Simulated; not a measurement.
A set of cells, compared by their work function (top / bottom face where they differ).

Cell A: a slab of W (bcc, Im-3m) cut along (110), 47 atoms, oblique cell of 9.55 × 8.27 Å (64.5 Å²), symmetry Cmm2 within 0.02 Å, 12.1 Å thick under 16 Å of vacuum, in-plane vectors held at the crystal's; planes from bottom to top: W9 × 5 | C | O; added, foreign or displaced atoms, above the top plane: CO bound through C to 1 W at 2.04 Å; spin state with PBE: run without spin, k-point mesh 5×6×1.
```
CELL_PARAMETERS angstrom
      9.55111     0.00000     0.00000
      4.77556     6.75366     0.00000
      0.00000     0.00000    28.04272
ATOMIC_POSITIONS crystal
  W  0.00006 0.99985 0.28768
  W  0.33305 0.00022 0.28770
  W  0.66670 0.00025 0.28771
  W  0.99971 0.33334 0.28767
  W  0.33333 0.33333 0.28765
  W  0.66696 0.33333 0.28767
  W  0.99997 0.66642 0.28771
  W  0.33362 0.66645 0.28770
  W  0.66660 0.66682 0.28768
  W  0.83333 0.33333 0.36500
  W  0.16670 0.33332 0.36509
  W  0.49997 0.33335 0.36509
  W  0.83341 0.66660 0.36505
  W  0.16672 0.66658 0.36501
  W  0.50002 0.66658 0.36504
  W  0.83326 0.00007 0.36505
  W  0.16665 0.00008 0.36504
  W  0.49995 0.00009 0.36501
  W  0.00014 0.99971 0.44555
  W  0.33355 0.99975 0.44551
  W  0.66668 0.99977 0.44550
  W  0.99997 0.33330 0.44545
  W  0.33333 0.33333 0.44548
  W  0.66670 0.33337 0.44545
  W  0.99999 0.66689 0.44550
  W  0.33312 0.66691 0.44551
  W  0.66653 0.66696 0.44555
  W  0.83333 0.33333 0.52607
  W  0.16466 0.33329 0.52526
  W  0.50200 0.33337 0.52526
  W  0.83288 0.66715 0.52592
  W  0.16771 0.66453 0.52624
  W  0.49988 0.66725 0.52595
  W  0.83378 0.99952 0.52592
  W  0.16679 0.99941 0.52595
  W  0.49896 0.00213 0.52624
  W  0.00032 0.99937 0.60321
  W  0.33337 0.99888 0.60347
  W  0.66768 0.99884 0.60340
  W  0.00028 0.33322 0.60296
  W  0.33333 0.33333 0.60684
  W  0.66639 0.33344 0.60296
  W  0.99898 0.66783 0.60340
  W  0.33330 0.66779 0.60347
  W  0.66635 0.66729 0.60321
  C  0.33333 0.33333 0.67946
  O  0.33333 0.33333 0.72085
```

Cell B: a slab of Mo (bcc, Im-3m) cut along (110), 47 atoms, oblique cell of 9.48 × 8.21 Å (63.6 Å²), symmetry Cmm2 within 0.02 Å, 12.0 Å thick under 16 Å of vacuum, in-plane vectors held at the crystal's; planes from bottom to top: Mo9 × 5 | C | O; added, foreign or displaced atoms, above the top plane: CO bound through C to 1 Mo at 2.03 Å; spin state with PBE: run without spin, k-point mesh 5×6×1.
```
CELL_PARAMETERS angstrom
      9.48326     0.00000     0.00000
      4.74163     6.70568     0.00000
      0.00000     0.00000    27.97442
ATOMIC_POSITIONS crystal
  Mo 0.99998 0.00005 0.28901
  Mo 0.33282 0.00052 0.28916
  Mo 0.66660 0.00059 0.28917
  Mo 0.99968 0.33331 0.28900
  Mo 0.33333 0.33333 0.28900
  Mo 0.66698 0.33336 0.28900
  Mo 0.00007 0.66608 0.28917
  Mo 0.33384 0.66614 0.28916
  Mo 0.66669 0.66662 0.28901
  Mo 0.83333 0.33333 0.36496
  Mo 0.16682 0.33332 0.36525
  Mo 0.49984 0.33335 0.36525
  Mo 0.83352 0.66639 0.36509
  Mo 0.16680 0.66638 0.36505
  Mo 0.50005 0.66641 0.36508
  Mo 0.83315 0.00028 0.36509
  Mo 0.16662 0.00026 0.36508
  Mo 0.49987 0.00028 0.36505
  Mo 0.00026 0.99946 0.44547
  Mo 0.33360 0.99970 0.44541
  Mo 0.66671 0.99966 0.44541
  Mo 0.00018 0.33331 0.44553
  Mo 0.33333 0.33333 0.44556
  Mo 0.66648 0.33336 0.44553
  Mo 0.99996 0.66700 0.44541
  Mo 0.33307 0.66696 0.44541
  Mo 0.66640 0.66721 0.44547
  Mo 0.83333 0.33333 0.52600
  Mo 0.16388 0.33337 0.52504
  Mo 0.50279 0.33330 0.52504
  Mo 0.83243 0.66786 0.52585
  Mo 0.16745 0.66506 0.52618
  Mo 0.49973 0.66782 0.52587
  Mo 0.83424 0.99880 0.52585
  Mo 0.16694 0.99885 0.52587
  Mo 0.49921 0.00161 0.52618
  Mo 0.00053 0.99914 0.60186
  Mo 0.33421 0.99725 0.60239
  Mo 0.66857 0.99722 0.60241
  Mo 0.00078 0.33351 0.60141
  Mo 0.33333 0.33333 0.60489
  Mo 0.66589 0.33316 0.60141
  Mo 0.99810 0.66944 0.60241
  Mo 0.33246 0.66942 0.60239
  Mo 0.66614 0.66752 0.60186
  C  0.33333 0.33333 0.67746
  O  0.33333 0.33333 0.71901
```

Cell C: a slab of Re (hcp, P6₃/mmc) cut along (0001), 47 atoms, hexagonal cell of 8.33 Å (60.1 Å²), symmetry P3m1 within 0.02 Å, 12.1 Å thick under 16 Å of vacuum, in-plane vectors held at the crystal's; planes from bottom to top: Re9 × 5 | C | O; added, foreign or displaced atoms, above the top plane: CO bound through C to 1 Re at 1.97 Å; spin state with PBE: run without spin, k-point mesh 5×5×1.
```
Re45CO
1.0
    8.32941     0.00000     0.00000
    4.16471     7.21348     0.00000
    0.00000     0.00000    27.97343
Re C O
45 1 1
Direct
  0.00000   0.00000   0.28817
  0.33328   0.99992   0.28799
  0.66680   0.99992   0.28799
  0.99992   0.33328   0.28799
  0.33333   0.33333   0.28807
  0.66680   0.33328   0.28799
  0.99992   0.66680   0.28799
  0.33328   0.66680   0.28799
  0.66667   0.66667   0.28813
  0.88871   0.22258   0.36433
  0.22214   0.22214   0.36418
  0.55572   0.22214   0.36418
  0.88885   0.55558   0.36418
  0.22214   0.55572   0.36418
  0.55558   0.55558   0.36418
  0.88871   0.88871   0.36433
  0.22258   0.88871   0.36433
  0.55558   0.88885   0.36418
  0.00000   0.00000   0.44516
  0.33310   0.00042   0.44569
  0.66648   0.00042   0.44569
  0.00042   0.33310   0.44569
  0.33333   0.33333   0.44496
  0.66648   0.33310   0.44569
  0.00042   0.66648   0.44569
  0.33310   0.66648   0.44569
  0.66667   0.66667   0.44523
  0.88880   0.22239   0.52628
  0.22303   0.22303   0.52716
  0.55393   0.22303   0.52716
  0.88788   0.55606   0.52686
  0.22303   0.55393   0.52716
  0.55606   0.55606   0.52686
  0.88880   0.88880   0.52628
  0.22239   0.88880   0.52628
  0.55606   0.88788   0.52686
  0.00000   0.00000   0.60256
  0.33338   0.99830   0.60255
  0.66832   0.99830   0.60255
  0.99830   0.33338   0.60255
  0.33333   0.33333   0.60848
  0.66832   0.33338   0.60255
  0.99830   0.66832   0.60255
  0.33338   0.66832   0.60255
  0.66667   0.66667   0.60260
  0.33333   0.33333   0.67905
  0.33333   0.33333   0.72053
```

Cell D: a slab of Ru (hcp, P6₃/mmc) cut along (0001), 47 atoms, hexagonal cell of 8.17 Å (57.7 Å²), symmetry P3m1 within 0.02 Å, 11.7 Å thick under 16 Å of vacuum, in-plane vectors held at the crystal's; planes from bottom to top: Ru9 × 5 | C | O; added, foreign or displaced atoms, above the top plane: CO bound through C to 1 Ru at 1.89 Å; spin state with PBE: run without spin, k-point mesh 5×5×1.
```yaml
crystal:
  lattice:
    - [8.16581, 0.00000, 0.00000]
    - [4.08290, 7.07180, 0.00000]
    - [0.00000, 0.00000, 27.66195]
  atoms:
    - { symbol: Ru, position: [0.00000, 0.00000, 0.29184] }
    - { symbol: Ru, position: [0.33322, 0.00004, 0.29185] }
    - { symbol: Ru, position: [0.66673, 0.00004, 0.29185] }
    - { symbol: Ru, position: [0.00004, 0.33322, 0.29185] }
    - { symbol: Ru, position: [0.33333, 0.33333, 0.29188] }
    - { symbol: Ru, position: [0.66673, 0.33322, 0.29185] }
    - { symbol: Ru, position: [0.00004, 0.66673, 0.29185] }
    - { symbol: Ru, position: [0.33322, 0.66673, 0.29185] }
    - { symbol: Ru, position: [0.66667, 0.66667, 0.29224] }
    - { symbol: Ru, position: [0.88889, 0.22222, 0.36651] }
    - { symbol: Ru, position: [0.22235, 0.22235, 0.36669] }
    - { symbol: Ru, position: [0.55530, 0.22235, 0.36669] }
    - { symbol: Ru, position: [0.88891, 0.55554, 0.36683] }
    - { symbol: Ru, position: [0.22235, 0.55530, 0.36669] }
    - { symbol: Ru, position: [0.55554, 0.55554, 0.36683] }
    - { symbol: Ru, position: [0.88889, 0.88889, 0.36651] }
    - { symbol: Ru, position: [0.22222, 0.88889, 0.36651] }
    - { symbol: Ru, position: [0.55554, 0.88891, 0.36683] }
    - { symbol: Ru, position: [0.00000, 0.00000, 0.44479] }
    - { symbol: Ru, position: [0.33290, 0.99994, 0.44469] }
    - { symbol: Ru, position: [0.66716, 0.99994, 0.44469] }
    - { symbol: Ru, position: [0.99994, 0.33290, 0.44469] }
    - { symbol: Ru, position: [0.33333, 0.33333, 0.44559] }
    - { symbol: Ru, position: [0.66716, 0.33290, 0.44469] }
    - { symbol: Ru, position: [0.99994, 0.66716, 0.44469] }
    - { symbol: Ru, position: [0.33290, 0.66716, 0.44469] }
    - { symbol: Ru, position: [0.66667, 0.66667, 0.44507] }
    - { symbol: Ru, position: [0.88854, 0.22292, 0.52369] }
    - { symbol: Ru, position: [0.22139, 0.22139, 0.52250] }
    - { symbol: Ru, position: [0.55722, 0.22139, 0.52250] }
    - { symbol: Ru, position: [0.89024, 0.55488, 0.52277] }
    - { symbol: Ru, position: [0.22139, 0.55722, 0.52250] }
    - { symbol: Ru, position: [0.55488, 0.55488, 0.52277] }
    - { symbol: Ru, position: [0.88854, 0.88854, 0.52369] }
    - { symbol: Ru, position: [0.22292, 0.88854, 0.52369] }
    - { symbol: Ru, position: [0.55488, 0.89024, 0.52277] }
    - { symbol: Ru, position: [0.00000, 0.00000, 0.59784] }
    - { symbol: Ru, position: [0.33342, 0.99750, 0.59768] }
    - { symbol: Ru, position: [0.66908, 0.99750, 0.59768] }
    - { symbol: Ru, position: [0.99750, 0.33342, 0.59768] }
    - { symbol: Ru, position: [0.33333, 0.33333, 0.60293] }
    - { symbol: Ru, position: [0.66908, 0.33342, 0.59768] }
    - { symbol: Ru, position: [0.99750, 0.66908, 0.59768] }
    - { symbol: Ru, position: [0.33342, 0.66908, 0.59768] }
    - { symbol: Ru, position: [0.66667, 0.66667, 0.59753] }
    - { symbol: C, position: [0.33333, 0.33333, 0.67108] }
    - { symbol: O, position: [0.33333, 0.33333, 0.71303] }
```

Computed with an electronic-structure code (plane waves, PAW), the program's default PAW set, cutoff 420 eV, 500 eV for r2SCAN. The structures are at rest with PBE, within the held lattices; other levels are single points on them. Neutral cells; Fermi-Dirac smearing of at most 0.10 eV in the solids, energies taken to zero width. The lattices are those relaxed with PBE, so at other levels the solids can be strained, which adds to the spread. Larger cells are relaxed from a start prepared with the learned potential CHGNet, on a coarser mesh till forces fall under 0.03 eV/Å, which some starts already meet. No structure search was made; lower ones may exist. The runs are scalar-relativistic, without spin-orbit coupling. The d electrons get no Hubbard U. Values are for these cell sizes. A dispersion term ran beside these levels; it doesn't touch the electrons. Vacuum level less Fermi level; the slabs are metallic.

Predict the work function (top / bottom face where they differ) (eV) of each cell with PBE.


```
cell          PBE
----  -----------
A     5.12 / 4.78
B     4.95 / 4.52
C     5.24 / 4.92
D     5.35 / 4.96
```

With PBE the top face's value is lowest for B and highest for D.

Does the picture change with the functional?


| cell | r2SCAN |
|---|---|
| A | 5.20 / 4.84 |
| B | 5.00 / 4.54 |
| C | 5.30 / 4.97 |
| D | 5.39 / 4.97 |

With r2SCAN the top face's value is lowest for B and highest for D.

The program is a first-principles code.
